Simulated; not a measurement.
The reference is HgF$_{2}$ in the fluorite structure (space group Fm-3m, No. 225; a = 5.539 Å). Axes: x, y, z lie along the cube axes.

Now apply this change: biaxial strain −2.50 %, plane normal [111], relaxed out of plane (Cartesian); in-plane vectors clamped, the third vector and the atoms free.

Method: plane-wave PAW DFT at the PBEsol level (unnamed code 420 eV), no spin-orbit coupling.

### Question
Give the band edges at the high-symmetry points of the new zone, measured from its valence-band maximum.

### Answer
| point | valence edge (eV) | conduction edge (eV) |
|---|---|---|
| Γ | 0.00 | 0.79 |
| T | -0.04 | 4.22 |
| H₂ | -0.25 | 5.16 |
| H₀ | -0.25 | 5.16 |
| L | -0.17 | 4.59 |
| S₀ | -0.46 | 5.13 |
| S₂ | -0.46 | 5.13 |
| F | -0.18 | 5.13 |

The gap is 0.79 eV, direct at Γ.

With Hg present, leaving out spin-orbit coupling can change the band edges. No phonon test of stability was made. Labels are those of the standard path for the cell's own space group.
